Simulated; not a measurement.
C (I4_1/amd), PBE, rigid bands: Condition of this run: uniaxial stress along [001] of -33 GPa (compression positive) (the target of the relaxation). band gap 3.66 eV, N_c = 3.80e19 cm⁻³ and N_v = 2.09e19 cm⁻³ at 300 K, conductivity masses along y (a = (0.00, 1.77, 1.83) Å; b = (1.77, 0.00, 1.83) Å; c = (1.77, 1.77, 0.00) Å) of 0.495 mₑ (electrons) and 0.484 mₑ (holes). Take k_BT = 0.02585 eV.

Problem. Find the intrinsic carrier density and the intrinsic Fermi level.

Solution. n_i = √(N_c N_v) exp(−E_g/2k_BT) = 2.82e19 × exp(−70.79) = 5.1e-12 cm⁻³. The level lies (k_BT/2) ln(N_v/N_c) = -8 meV from mid-gap (positive towards the conduction band). Each 0.1 eV added to the gap lowers n_i by a factor of 6.9.

Problem. What built-in voltage has an abrupt junction with N_A = 1e17 and N_D = 1e17 cm⁻³, all dopants ionised?

Solution. V_bi = E_g/e − (k_BT/e) ln(N_c N_v/(N_A N_D)) = 3.66 − 0.02585 × 11.28 = 3.37 V. It follows the computed gap one for one.

Problem. A film of it is 2 nm thick, with its normal along the direction named. Estimate the confinement energies in an infinite well.

Solution. ħ²π²/(2m t²) = 0.376 eV·nm²/(m/mₑ × t²) gives 190 meV for electrons and 194 meV for holes, so the gap would widen to about 4.04 eV. Finite barriers and nonparabolic bands lower this, and with several valleys or bands the heaviest mass along the normal sets the lowest level, not this average.

Rigid, parabolic bands with the computed gap; masses take one relaxation time for all states. Spin-orbit coupling is left out. Geometry: cell and atoms relaxed with PBEsol.
